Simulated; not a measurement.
Related cells compared by their size of the site moment on Fe.

Cell A: AlFe (CsCl type, Pm-3m), 16 atoms in the cell, a perfect crystal on lattice vectors that match the other cells', k-point mesh 8×8×8 on the run's own vectors.

Cell B: a supercell of 16 sites of AlFe (CsCl type, Pm-3m) with Fe on an Al site (8 Fe at 2.45 Å), k-point mesh 8×8×8.
```xyz
16
Lattice="5.7522 0.0000 0.0000 0.0000 5.7522 0.0000 0.0000 0.0000 5.7522" Properties=species:S:1:pos:R:3 pbc="T T T"
Fe     1.4153     1.4153     1.4153
Fe     0.0000     0.0000     0.0000
Fe     1.4153     1.4153     4.3369
Al     0.0000     0.0000     2.8761
Fe     1.4153     4.3369     1.4153
Al     0.0000     2.8761     0.0000
Fe     1.4153     4.3369     4.3369
Al     0.0000     2.8761     2.8761
Fe     4.3369     1.4153     1.4153
Al     2.8761     0.0000     0.0000
Fe     4.3369     1.4153     4.3369
Al     2.8761     0.0000     2.8761
Fe     4.3369     4.3369     1.4153
Al     2.8761     2.8761     0.0000
Fe     4.3369     4.3369     4.3369
Al     2.8761     2.8761     2.8761
```

Plane-wave PAW calculations with the program, its default PAW set, cutoff 420 eV. The structures are at rest with PBE, within the held lattices. Neutral cells; Fermi-Dirac smearing of at most 0.10 eV in the solids, energies taken to zero width. Cells are local rest points, mostly with their start's symmetry. Spin states are those reached from the starting moments, not proven ground states. No correction for cell size. A dispersion term ran beside these levels; it doesn't touch the electrons. Spin density integrated in a sphere around each atom; mean over the atoms, with the range where they differ.

**Question.** Give the size of the site moment on Fe (μB) at the level PBE, cell by cell.

**Answer.** 
```json
[
 {"system": "A", "PBE": "0.72"},
 {"system": "B", "PBE": "0.71 (0.54 to 2.05)"}
]
```

With PBE the means nearly agree, but the single sites don't: in B the Fe on the Al site carries 2.05 μB, while its eight Fe neighbours carry 0.54 μB each, less than the 0.72 μB of the perfect crystal.
